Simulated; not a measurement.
**SnSe2: Sn → In**

Consider SnSe2 in the rutile structure (space group P4_2/mnm, No. 136; a = 6.482 Å, c = 3.973 Å). This is a hypothetical form: real SnSe2 is a layered semiconductor of the CdI2 type.

Perturbation: full substitution Sn → In, then cell and atoms are relaxed.

Calculations: r2SCAN, without spin polarisation (magnetic states were not tried), spin-orbit coupling left out. Settings: 7×7×12 k-points, 0.05 eV Fermi–Dirac smearing.

The volume per atom rises by 0.06 Å³ to 27.88 Å³ and the density decreases by 0.09 g/cm³ to 5.41 g/cm³. The lattice parameter a decreases by 0.068 Å to 6.414 Å and the c/a ratio increases by 0.021 to 0.634. The space group stays P4_2/mnm (No. 136) and the shortest interatomic distance goes up by 0.037 Å, from 2.661 Å to 2.697 Å. The band gap is still zero.

A substituted structure is a hypothetical phase: it was relaxed in the symmetry of its start and not tested for stability. In the Sn compound the bands overlap by only 0.13 eV, so its zero gap can be the functional's error. The In compound has one electron fewer per formula unit, and its bands overlap by 0.98 eV: without spin polarisation it is clearly a metal.
